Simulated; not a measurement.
Density of states of a (100) slab of Mg2Si (cut from a parent of space group no. 225; 12 atoms in the cell).

```
Mg2Si
1.0
    4.50880     0.00000     0.00000
   -4.50880     4.50880     0.00000
    0.00000     0.00000    27.09440
Mg Si
8 4
Cartesian
  0.00000   2.25440   8.00000
  2.25440   0.00000   8.00000
  2.25440   0.00000  11.16980
  0.00000   2.25440  11.16980
  0.00000   2.25440  14.33960
  2.25440   0.00000  14.33960
  2.25440   0.00000  17.50940
  0.00000   2.25440  17.50940
  0.00000   0.00000  12.75469
 -2.25440   2.25440   9.58489
  0.00000   0.00000  19.09440
 -2.25440   2.25440  15.92449
```

Method of the run: LDA (PW92), PAW files made with PBE (plane waves).

SCF settings: basis.ecutwfc = 420 eV; kpoints.mp_grid.grid = 5 5 1; hamiltonian.xc = lda; hamiltonian.pseudopotentials = {kind: paw} (the program's default PAW files); scf.occupations.method = cold; scf.occupations.width = 0.05 eV. Keys of the DOS step: output.dos.nscf_kmesh.grid = 10 10 1.

The starting cell comes from a database of computed structures (which also holds hypothetical and non-ambient phases and stackings), without a prior relaxation at this level. The slab is cut from that crystal, and its faces are unrelaxed. Its lattice was rescaled in the plane by a random factor within 2.5 % of one. Spin polarisation is off, though cut faces can carry moments; the slab shows no gap. The two faces of this cut differ, and no dipole correction was used.

Total DOS (both spins), as means of the tabulated values in each energy bin; the zero is the program's Fermi level or highest filled level, and the curve is cut to this window:

(E (eV), states/eV/cell): (-7.80, 5.65); (-7.40, 3.35); (-7.00, 0.16); (-6.60, 4.11); (-6.20, 0.89); (-5.80, 0.00); (-5.40, 0.00); (-5.00, 0.00); (-4.60, 1.76); (-4.20, 6.10); (-3.80, 4.42); (-3.40, 4.76); (-3.00, 4.23); (-2.60, 5.21); (-2.20, 5.15); (-1.80, 6.08); (-1.40, 4.97); (-1.00, 4.61); (-0.60, 7.79); (-0.20, 5.21); (0.20, 5.01); (0.60, 4.30); (1.00, 3.15)

Around zero the curve holds about 5.1 states/eV/cell.

Keys are those of the program.
